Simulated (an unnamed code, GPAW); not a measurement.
A GPAW input for a self-consistent single point of Al2CdS4 (I-4, 7 atoms in the cell) (DFT PBEsol, plane waves, GPAW PAW datasets PBEsol (made by gpaw-setup)):

```python
from ase import Atoms
from ase.units import GPa
from gpaw import GPAW, PW

atoms = Atoms(['Al', 'Al', 'Cd', 'S', 'S', 'S', 'S'],
              cell=[[-2.794855, 2.794855, 5.086070],
                    [2.794855, -2.794855, 5.086070],
                    [2.794855, 2.794855, -5.086070]],
              scaled_positions=[[0.750000, 0.250000, 0.500000],
                                [0.500000, 0.500000, 0.000000],
                                [0.000000, 0.000000, 0.000000],
                                [0.601100, 0.145590, 0.015190],
                                [0.854410, 0.869600, 0.455510],
                                [0.130400, 0.585910, 0.984810],
                                [0.414090, 0.398900, 0.544490]],
              pbc=True)

calc = GPAW(mode=PW(550),
            xc='PBEsol',
            kpts={'size': (6, 6, 6), 'gamma': True},
            occupations={'name': 'fixed-uniform'},
            nbands=-4,
            convergence={'bands': -2},
            symmetry={'symmorphic': False, 'tolerance': 0.0005},
            maxiter=150,
            txt='-')

atoms.calc = calc

energy = atoms.get_potential_energy()
print('Energy (eV):', round(energy, 6))
forces = atoms.get_forces()
print('Forces (eV/Ang):')
print(forces.round(5))
stress = atoms.get_stress()
print('Stress (GPa, Voigt):', (stress / GPa).round(4))
```

**Question.** Write the same calculation as an input for the unnamed code.

**Answer.** One input that does it (others would too):

Unnamed-code input:
```yaml
# Al2CdS4
crystal:
  lattice:
    - [-2.794855, 2.794855, 5.086070]
    - [2.794855, -2.794855, 5.086070]
    - [2.794855, 2.794855, -5.086070]
  atoms:
    - { symbol: Al, position: [0.750000, 0.250000, 0.500000] }
    - { symbol: Al, position: [0.500000, 0.500000, 0.000000] }
    - { symbol: Cd, position: [0.000000, 0.000000, 0.000000] }
    - { symbol: S, position: [0.601100, 0.145590, 0.015190] }
    - { symbol: S, position: [0.854410, 0.869600, 0.455510] }
    - { symbol: S, position: [0.130400, 0.585910, 0.984810] }
    - { symbol: S, position: [0.414090, 0.398900, 0.544490] }
basis:
  ecutwfc: 420.0
kpoints:
  mp_grid: { grid: [6, 6, 6] }
hamiltonian:
  xc: pbesol
  pseudopotentials: { paw: { folder: ./paw }, kind: paw }
scf:
  occupations: { method: fixed }
output:
  forces: true
  eigenvalues: true
  stress: true
```

Basis, cutoffs, solver keys and any potentials are the target program's own. This input uses DFT, PBEsol, plane waves, PAW files made with PBE.

The starting cell comes from a database of computed structures (which also holds hypothetical and non-ambient phases and stackings), without a prior relaxation at this level.
